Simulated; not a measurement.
A periodic model of molten Si$_{20}$B$_{10}$N$_{30}$Hf: The frame is taken from the liquid, at a set temperature of 3300 K (mean kinetic temperature of the stretch 3224 K), run with the CHGNet potential and a short-range wall. N atoms were pushed apart under 1.9 Å during the dynamics, to hinder bonds among them. The volume is set by the preparation, not predicted. It is a model cell: composition and starting density were chosen by hand, and all elements were melted together. Formal charges leave 24 electrons over. Levels lie close to the Fermi energy in this frame, and no moments were tried. The stretch lasted under a few ps.

```xyz
61
Lattice="9.2057 0.0000 0.0000 0.0000 9.2057 0.0000 0.0000 0.0000 9.2057" Properties=species:S:1:pos:R:3 pbc="T T T"
Si     0.5220     1.6373     8.2056
Si     8.3065     5.9706     0.5769
Si     9.1923     8.2483     6.5943
Si     0.3095     6.9336     3.3463
Si     1.5747     0.8843     5.3773
Si     2.0473     3.8173     0.3487
Si     3.8527     5.6115     0.5839
Si     8.6304     1.5404     2.9434
Si     6.4219     4.0831     8.4938
Si     3.9140     2.0230     8.0069
Si     0.1877     3.6316     3.6636
Si     4.0008     5.1051     3.0015
Si     4.1427     8.5594     6.7988
Si     0.2257     8.8480     1.4303
Si     8.7047     3.6973     7.8399
Si     6.1131     4.0516     2.7419
Si     7.0929     2.0920     1.1911
Si     3.1760     8.5797     0.1646
Si     3.0669     1.3066     2.2998
Si     1.8396     6.0838     8.1597
B      6.5324     9.1025     4.8510
B      4.7883     8.6775     1.9324
B      3.1518     8.0756     3.1540
B      8.1148     5.1359     6.3403
B      8.5343     8.6441     4.6949
B      7.4094     6.3355     4.2259
B      4.3532     1.5328     5.7131
B      4.7057     1.9828     2.9883
B      3.8879     4.5530     7.3143
B      6.1827     6.0926     1.9158
N      1.5822     8.9006     0.6932
N      5.2771     0.5422     5.3672
N      3.3444     6.6345     3.4951
N      7.3249     5.0233     7.2330
N      8.6070     0.9693     0.3904
N      8.7918     5.7641     5.0205
N      6.6791     5.6102     3.1615
N      4.8780     5.0947     8.2130
N      7.8873     0.0029     3.4602
N      2.5539     0.1093     3.3684
N      0.4725     0.6345     6.7591
N      5.3841     0.8329     2.5773
N      3.9375     0.3277     8.1978
N      0.4684     7.2292     7.6084
N      7.1771     2.7449     9.0666
N      4.6645     3.5165     3.5238
N      8.7864     7.3527     1.8445
N      0.3369     2.0237     4.2564
N      2.3932     4.6117     1.9024
N      5.7229     7.3491     1.6922
N      0.2647     4.9748     9.0785
N      2.8653     6.8699     0.0595
N      2.9866     1.7518     5.4224
N      2.3847     2.3888     8.6313
N      7.2547     2.7120     2.7539
N      1.1810     8.4628     5.2384
N      7.5054     8.0997     5.4556
N      2.5426     4.7935     7.0806
N      4.6044     2.9021     6.9703
N      6.6877     5.3280     0.5515
Hf     2.1619     6.4497     5.5857
```

Level of theory: PBE, scalar-relativistic without spin-orbit coupling (plane waves to 420 eV, PAW). Sampling: the zone centre alone; Fermi-Dirac width 0.1 eV; no spin polarisation. One k-point is coarse where levels lie close to the Fermi energy, as here: forces can move by some tenths of an eV/Å on a denser mesh.

Q: What static pressure (without the ions' kinetic part) does the frame have on this sampling and cutoff?

A: 1.01 GPa

Q: Which atoms bear the largest forces, and how large is the r.m.s. force component?

A: B24 (13.95 eV/Å along [0.68, 0.09, -0.73]), N34 (12.32 eV/Å along [-0.65, -0.29, 0.71]), N45 (11.46 eV/Å along [-0.04, 0.47, -0.88]), N44 (8.64 eV/Å along [0.45, -0.75, 0.48]), Si17 (8.24 eV/Å along [-0.01, -0.85, 0.52]), Si9 (7.18 eV/Å along [-0.62, 0.78, -0.11]), N59 (6.85 eV/Å along [0.54, 0.56, -0.63]), N50 (6.60 eV/Å along [-0.58, 0.81, -0.03]). The r.m.s. component is 2.83 eV/Å.
